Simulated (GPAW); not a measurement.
GPAW run on Bi (P-1, 2 atoms in the cell): self-consistent single point.

Level of theory: PBE, GPAW PAW datasets PBE (gpaw-data 1.0.1) (plane waves; GPAW).

The change in words: atoms moved at random. Reference geometry:
```yaml
crystal:
  lattice:
    - [4.22706, -2.30844, 0.00000]
    - [4.22706, 2.30844, 0.00000]
    - [2.96639, 0.00000, 3.79440]
  atoms:
    - { symbol: Bi, position: [0.23400, 0.23400, 0.23400] }
    - { symbol: Bi, position: [0.76600, 0.76600, 0.76600] }
```

Reference input (self-consistent single point, DFT PBE, plane waves, GPAW PAW datasets PBE (gpaw-data 1.0.1)): mode = pw; ecut = 600 eV; xc = PBE; kpts = 9 9 9; mesh shift (steps) = 0 0 0; occupations.name = methfessel-paxton; occupations.width = 0.272 eV; occupations.order = 0; nbands = -10; convergence.density = 1e-05 e/electron; convergence.energy = 1e-05 eV/electron; symmetry.symmorphic = false. This run's input differs from it in these lines:

```diff
@@ -8,4 +8,4 @@
                     [2.966391, 0.000000, 3.794396]],
-              scaled_positions=[[0.234000, 0.234000, 0.234000],
-                                [0.766000, 0.766000, 0.766000]],
+              scaled_positions=[[0.240890, 0.236591, 0.230921],
+                                [0.759110, 0.763409, 0.769079]],
               pbc=True)
```

The program printed (abridged):

```
     iter     time        total  log10-change:
                         energy   eigst   dens
iter:   1 --:--:--    -9.323466
iter:   2 --:--:--    -9.334521   -2.23  -1.73
iter:   3 --:--:--    -9.353166   -2.79  -1.75
iter:   4 --:--:--    -9.359635   -3.35  -2.24
iter:   5 --:--:--    -9.360612   -4.79  -2.59
iter:   6 --:--:--    -9.358173   -3.76  -2.50
iter:   7 --:--:--    -9.358335   -4.83  -2.95
iter:   8 --:--:--    -9.358401c  -4.92  -2.95
iter:   9 --:--:--    -9.358394c  -5.41  -3.29
iter:  10 --:--:--    -9.358430c  -5.80  -3.50
iter:  11 --:--:--    -9.358426c  -5.26  -3.21
iter:  12 --:--:--    -9.358428c  -6.43  -4.22
iter:  13 --:--:--    -9.358427c  -7.54c -4.19
iter:  14 --:--:--    -9.358424c  -6.39  -4.25
iter:  15 --:--:--    -9.358424c  -7.04  -4.15
iter:  16 --:--:--    -9.358424c  -8.48c -4.41
iter:  17 --:--:--    -9.358424c  -7.41c -4.42
iter:  18 --:--:--    -9.358424c  -8.62c -4.95
iter:  19 --:--:--    -9.358424c  -8.97c -4.95
iter:  20 --:--:--    -9.358424c  -8.54c -5.01c
Converged after 20 iterations.

Dipole moment: (-0.000000, -0.000000, -0.000000) |e|*Ang

Energy contributions relative to reference atoms: (reference = -1169696.765905)

Kinetic:        +28.650849
Potential:      -27.006504
External:        +0.000000
XC:              -8.043203
Entropy (-ST):   -0.010647
Local:           -2.954243
SIC:             +0.000000
--------------------------
Free energy:     -9.363747
Extrapolated:    -9.358424

Showing only first 2 kpts
 Kpt  Band  Eigenvalues  Occupancy
  0    13      4.36460    2.00000
  0    14      4.44346    2.00000
  0    15      8.07996    0.00000
  0    16      8.31243    0.00000

  1    13      4.36344    2.00000
  1    14      4.43088    2.00000
  1    15      7.76498    0.00000
  1    16      7.89148    0.00000

Fermi level: 5.56789

No gap
No difference between direct/indirect transitions
Energy (eV): -9.358424

Forces in eV/Ang:
  0 Bi   -0.19866    0.02983   -0.01505
  1 Bi    0.19866   -0.02983    0.01505

Stress tensor:
     0.006699    -0.001070    -0.002566
    -0.001070     0.004459    -0.001024
    -0.002566    -0.001024     0.004778
Stress (GPa, Voigt): [ 1.0733  0.7143  0.7655 -0.1641 -0.4111 -0.1714]
```

The run converged in 20 iterations. GPAW prints stress with tension positive. Against the reference run the free energy rises by 3.7 meV/atom, the pressure goes from -0.43 to -0.85 GPa and the largest force goes from 0.028 to 0.201 eV/Å.

The starting cell has typed, rounded lattice constants, without a prior relaxation at this level. Its lattice was rescaled by a random factor within 2.5 % of one. For this run, on top of that: atoms moved at random.

Cost on one core of a shared machine: roughly 6 min.
